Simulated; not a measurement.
Subject: the energy of configuration A over configuration B. The value is E(A) − E(B).

Cell A: a slab of Co (hcp, P6₃/mmc) cut along (0001), 25 atoms, hexagonal cell of 4.99 Å (21.5 Å²), symmetry P3m1 within 0.02 Å, 10.2 Å thick under 16 Å of vacuum, in-plane vectors held at the crystal's; planes from bottom to top: Co4 × 5 | O | Co4, its two faces unlike (dipole correction applied); added, foreign or displaced atoms, within the planes: O bound to 6 Co at 1.85–1.95 Å; spin state with PBE: parallel moments, net moment 39.9 μB a cell, k-point mesh 11×11×1.
```xyz
25
Lattice="4.9867 0.0000 0.0000 2.4933 4.3186 0.0000 0.0000 0.0000 26.4832" Properties=species:S:1:pos:R:3 pbc="T T T"
Co     0.0000     0.0000     8.0629
Co     1.2466     2.1593     8.0651
Co     2.4933    -0.0001     8.0651
Co     3.7401     2.1593     8.0651
Co     1.2461     0.7194    10.0232
Co     2.4933     2.8797    10.0232
Co     3.7406     0.7194    10.0232
Co     4.9867     2.8791    10.0247
Co     0.0000     0.0000    12.0699
Co     1.2475     2.1588    12.0681
Co     2.4933     0.0010    12.0681
Co     3.7392     2.1588    12.0681
Co     1.2397     0.7158    14.0746
Co     2.4933     2.8870    14.0746
Co     3.7469     0.7158    14.0746
Co     4.9867     2.8791    14.0624
Co     0.0000     0.0000    16.1537
Co     1.1764     2.1998    16.0833
Co     2.4933    -0.0811    16.0833
Co     3.8102     2.1998    16.0833
Co     1.1312     0.6531    18.2913
Co     2.4933     3.0124    18.2913
Co     3.8555     0.6531    18.2913
Co     4.9867     2.8791    18.2581
O      2.4933     1.4395    17.3087
```

Cell B: a slab of Co (hcp, P6₃/mmc) cut along (0001), 25 atoms, hexagonal cell of 4.99 Å (21.5 Å²), symmetry P3m1 within 0.02 Å, 11.2 Å thick under 16 Å of vacuum, in-plane vectors held at the crystal's; planes from bottom to top: Co4 × 6 | O, its two faces unlike (dipole correction applied); added, foreign or displaced atoms, above the top plane: O bound to 3 Co at 1.85 Å; spin state with PBE: parallel moments, net moment 39.8 μB a cell, k-point mesh 11×11×1.
```xyz
25
Lattice="4.9867 0.0000 0.0000 2.4933 4.3186 0.0000 0.0000 0.0000 27.1810" Properties=species:S:1:pos:R:3 pbc="T T T"
Co     0.0000     0.0000     8.0274
Co     1.2468     2.1592     8.0246
Co     2.4933     0.0001     8.0246
Co     3.7399     2.1592     8.0246
Co     1.2477     0.7204     9.9852
Co     2.4933     2.8779     9.9852
Co     3.7390     0.7204     9.9852
Co     4.9867     2.8791     9.9845
Co     0.0000     0.0000    12.0302
Co     1.2466     2.1593    12.0312
Co     2.4933     0.0000    12.0312
Co     3.7400     2.1593    12.0312
Co     1.2439     0.7181    14.0343
Co     2.4933     2.8823    14.0343
Co     3.7428     0.7181    14.0343
Co     4.9867     2.8791    14.0393
Co     0.0000     0.0000    16.0595
Co     1.2560     2.1539    16.0655
Co     2.4933     0.0108    16.0655
Co     3.7306     2.1539    16.0655
Co     1.2161     0.7021    18.1009
Co     2.4933     2.9144    18.1009
Co     3.7706     0.7021    18.1009
Co     4.9867     2.8791    17.9589
O      2.4933     1.4395    19.2243
```

All numbers come from an electronic-structure code, plane waves with PAW, the program's default PAW set, cutoff 420 eV. The structures are at rest with PBE, within the held lattices. Neutral cells; Fermi-Dirac smearing of at most 0.10 eV in the solids, energies taken to zero width. Larger cells are relaxed from a start prepared with the learned potential CHGNet till forces fall under 0.03 eV/Å, which some starts already meet. A dispersion term (D3(BJ), or D4 for r2SCAN) was computed beside these levels and is taken off wherever the name lacks it. Space groups of crystals are read within 0.01 Å. No zero-point or thermal terms. The structures are the rest points that the relaxations reached, not proven lowest. No Hubbard U is applied. No search over spin orders was made beyond those shown. No correction for cell size. Cell A has symmetry P3m1 within 0.02 Å and got no random move, so less symmetric positions, which may lie lower, weren't tried. Cell B has symmetry P3m1 within 0.02 Å and got no random move, so less symmetric positions, which may lie lower, weren't tried.

Task: Estimate the value that PBE returns for this input.

Result: 2.65 eV for A less B, so B lies lower.
